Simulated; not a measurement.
The parent structure is GeSe in the GeS type structure (space group Pnma, No. 62; a = 10.962 Å, b = 3.876 Å, c = 4.431 Å; layered, stacked along the Cartesian x axis).

Calculations: PBE-D3(BJ), spin-orbit coupling left out, earlier PAW set.

Before the change:

| Item | Value |
|---|---|
| Shortest interatomic distance | 2.584 Å |
| Smallest direct gap | 0.93 eV |
| Band gap | 0.73 eV |

The change: C takes the place of Ge on all its sites; the structure is relaxed again.

Tabulated Pauling electronegativity and covalent radius: Ge 2.01, 1.20 Å; C 2.55, 0.76 Å.

Question: What happens to the shortest interatomic distance, smallest direct gap and band gap?

Answer: The shortest interatomic distance shrinks by 0.628 Å (2.584 Å → 1.956 Å); the smallest direct gap shrinks by 0.24 eV, from 0.93 eV to 0.69 eV; the band gap falls by 0.387 eV, from 0.73 eV to 0.35 eV.

Stability against distortions was not tested. As relaxed here, SeC is a hypothetical phase, not in the database extracts checked. The D3 term's C6 switches between coordination references near this geometry, which can add small steps to energies.
